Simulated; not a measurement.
Base system: TiC in the rock salt structure (space group Fm-3m, No. 225; a = 4.333 Å; relaxed with 0.1 eV smearing). Axes: x, y, z lie along the cube axes.

(Cell as relaxed with PBE.)

Levels (PAW): PBE (420 eV, scalar-relativistic without spin-orbit coupling); r2SCAN (500 eV, scalar-relativistic without spin-orbit coupling).

Each level relaxes its own structure.

| base | PBE | r2SCAN |
|---|---|---|
| volume per atom | 10.17 Å³ | 10.13 Å³ |
| lattice parameter a | 4.333 Å | 4.328 Å |
| band gap | zero | zero |

Perturbation: the symmetric strain tensor [0.0041 -0.0015 0.0076; -0.0015 0.0238 0.0063; 0.0076 0.0063 0.0041]; the atoms relax in the strained cell.

| quantity | PBE | r2SCAN |
|---|---|---|
| shortest interatomic distance | 2.175 Å | ___ |
| energy relative to the base (free energy F) | +13 meV/atom | ___ |
| stress (xx, yy, zz, yz, xz, xy; compression positive) | (-5.2, -11.4, -5.2, -2.0, -2.4, 0.4) GPa | ___ |

**Question.** Predict the r2SCAN column.

**Answer.** 
- shortest interatomic distance, r2SCAN: 2.173 Å
- energy relative to the base (free energy F), r2SCAN: +13 meV/atom
- stress (xx, yy, zz, yz, xz, xy; compression positive), r2SCAN: (-5.5, -11.9, -5.5, -2.2, -2.7, 0.5) GPa

PBE's shortest interatomic distance lies 0.0026 Å above r2SCAN's (0.1 %); the two agree on the energy relative to the base. Neither level is exact; r2SCAN is the comparison here, not a measurement.

No phonon test of stability was made. All final runs are without spin polarisation.
